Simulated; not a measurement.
**Mg2Ge, pressure series**

Take Mg2Ge in the anti-fluorite structure (space group Fm-3m, No. 225; a = 6.2865 Å) as the base.

Cell and atoms are relaxed at each pressure.

The values are results of LDA, no spin-orbit coupling, not measurements.

Notes on the quantities. enthalpy: H = E + PV relative to the base's energy.

```csv
case,band gap,enthalpy,volume per atom
base,0.10 eV,–,20.70 Å³
pressure −2 GPa,0.14 eV,-0.26 eV/atom,21.52 Å³
pressure −1 GPa,0.12 eV,-0.13 eV/atom,21.09 Å³
pressure 0.9 GPa,0.09 eV,+0.12 eV/atom,20.39 Å³
pressure 4.5 GPa,zero,+0.56 eV/atom,19.32 Å³
pressure 9 GPa,zero,+1.09 eV/atom,18.29 Å³
pressure 15 GPa,zero,+1.75 eV/atom,(withheld)
pressure 22.5 GPa,zero,+2.54 eV/atom,16.23 Å³
pressure 30 GPa,zero,+3.28 eV/atom,15.44 Å³
```

Fill in the withheld entries from the trend.


- pressure 15 GPa, volume per atom: 17.24 Å³

Load acts through the strain it causes; cell and atoms are relaxed under it. Stability against distortions was not tested. No other phases were tried under pressure. The final runs are not spin-polarised. Gaps under 0.05 eV, about the width of the smearing, are given as zero. A zero or small gap of Mg2Ge can be the functional's error rather than a property of the material.
